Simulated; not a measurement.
NH2 on the 1x1 (111) surface of rock-salt TiN (cut with top plane N), one in a 2x2 cell, energies for each (31.2 Å²). Energies are against NH3(g) − ½ H2(g), without zero-point or thermal terms; each row is named by its start.

Host crystal: rock-salt TiN, a metal or without a clear band gap (PBE).

Computed with PBE (plane waves to 420 eV, PAW).

Model: 31-atom slab, 6.9 Å thick at the start under the adsorbate (thin: gaps and levels are the slab's own), 5x5x1 mesh, Fermi-Dirac 0.1 eV, dipole correction, 12 atoms held, the rest relaxed; each run with such symmetry as its start has; spin where the adsorbate may keep a moment, no spin-orbit, no U, no dispersion correction.

A negative adsorption energy means that the adsorbate is more stable on the surface than in its reference. Starts that drift may end in the same place. Heights count from the host atoms within 0.3 Å of the top one.

```json
[
 {"starting site": "top N", "E_ads (eV)": "0.74", "height (Å)": "1.44", "nearest host atom (Å)": "N 1.39", "bonded to": "N", "change of the vacuum step (eV)": "-1.93", "lateral drift (Å)": "0.3", "moment (μB)": "0.0"},
 {"starting site": "top Ti", "E_ads (eV)": "0.58", "height (Å)": "1.19", "nearest host atom (Å)": "N 1.38", "bonded to": "N + Ti", "change of the vacuum step (eV)": "-2.97", "lateral drift (Å)": "1.0", "moment (μB)": "0.0"},
 {"starting site": "hollow beside Ti", "E_ads (eV)": "0.58", "height (Å)": "1.19", "nearest host atom (Å)": "N 1.38", "bonded to": "N + Ti", "change of the vacuum step (eV)": "-2.98", "lateral drift (Å)": "0.9", "moment (μB)": "–"},
 {"starting site": "hollow N-N-N-Ti-Ti-Ti over N at depth 2.3 Å", "E_ads (eV)": "0.74", "height (Å)": "1.44", "nearest host atom (Å)": "N 1.39", "bonded to": "N", "change of the vacuum step (eV)": "-1.93", "lateral drift (Å)": "2.0", "moment (μB)": "–"},
 {"starting site": "bridge N (span 1.7 Å)", "E_ads (eV)": "0.74", "height (Å)": "1.44", "nearest host atom (Å)": "N 1.39", "bonded to": "N", "change of the vacuum step (eV)": "-1.93", "lateral drift (Å)": "1.2", "moment (μB)": "–"}
]
```
